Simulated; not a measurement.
For L1₂ (Cu3Au-type) Pt3Co, PBEsol (PAW) gives:

```
Quantity                                Result
------------------------------  --------------
equilibrium lattice constant a         3.830 Å
bulk modulus B0                        265 GPa
magnetic moment on Co                  1.92 μB
```

### Question
What does HSE06 (plane waves, PAW) give for the same quantities?

### Answer

- lattice constant a: 3.880 Å (grows by 1.3 %)
- bulk modulus: 230 GPa (drops by 13 %)
- magnetic moment on Co: 2.49 μB (grows by 0.57 μB)

Changes are worked out from the printed values.

Unless a cell is named, each level is at its own relaxed cell (PBEsol 14.05, HSE06 14.60 Å³/atom).

Levels without +SOC leave out spin–orbit coupling, which shifts energies and cells of such heavy elements.

Spin-polarised runs: PBEsol (parallel moments), HSE06 (parallel moments).

The program's density-functional and Hartree–Fock values are scalar-relativistic unless marked +SOC, with PAW data made under PBE.
